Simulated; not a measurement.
Band offsets of CdSe less MgTe at a (001) junction, both in the zinc blende type (MgTe and CdSe held in this type, which need not be the stable form) on the lattice of MgTe, plain interfaces, from a 6/6 superlattice relaxed at PBE. Every level ran on that geometry; hybrids on coarser meshes.

Methods: PBE (plane waves to 420 eV, PAW); HSE06 (plane waves to 420 eV, PAW). Geometries and values that name no level are of the first. Scalar-relativistic, without spin–orbit coupling; with elements this heavy it can move edges by tenths of an eV. Its k-point mesh 5×5×1, Fermi–Dirac width 0.01 eV. HSE06 ran on meshes of its own (4×4×3, 4×4×4, 4×4×1); its edges and gaps are taken over the mesh and over extra points off it, mostly where PBE has its edges.

| level | valence offset (eV) | conduction offset (eV) | alignment |
|---|---|---|---|
| PBE | +0.29 | -1.81 | type I |
| HSE06 edges, PBE line-up | … | … | … |
| HSE06 | … | … | – |

**Question.** Some entries are withheld; supply them.

**Answer.** 
- HSE06 edges, PBE line-up, valence offset (eV): +0.27
- HSE06 edges, PBE line-up, conduction offset (eV): -1.79
- HSE06 edges, PBE line-up, alignment: type I
- HSE06, valence offset (eV): +0.21
- HSE06, conduction offset (eV): -1.84

Against the last row, PBE's valence offset differs by +0.08 eV and its conduction offset by +0.03 eV (PBE less that row).
